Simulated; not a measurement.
**SiO2 under a change: holes 2.0×10^22 cm⁻³**

Start from SiO$_{2}$ in the rutile structure (space group P4_2/mnm, No. 136; a = 4.236 Å, c = 2.690 Å).

It is then changed as follows: 0.965 holes added to each cell, a density of 2.0×10^22 cm⁻³, with a uniform compensating background at fixed cell, the atoms relaxed within it, and a 300 K Fermi–Dirac width.

All numbers come from DFT with PBE, PAW potentials and a 420 eV plane-wave cutoff, no spin-orbit coupling, earlier PAW set. The runs are not spin-polarised, so a magnetic state of the holes was not tested. Settings: 11×11×17 k-points, 0.0259 eV Fermi–Dirac smearing.

| quantity | base | changed | shift |
|---|---|---|---|
| gap between the host's bands | 5.05 eV | 5.45 eV | +0.40 eV |
| gap character | direct at Γ | direct at Γ | – |
| Fermi level relative to the doped band's edge (positive inside the band; to 0.05 eV) | – | +1.00 eV | – |

Charged cell with a jellium background: band edges are those of the host's band count, energies are not comparable with the neutral cell, and many-body gap narrowing is missing. Whether these cells are dynamically stable was not tested.
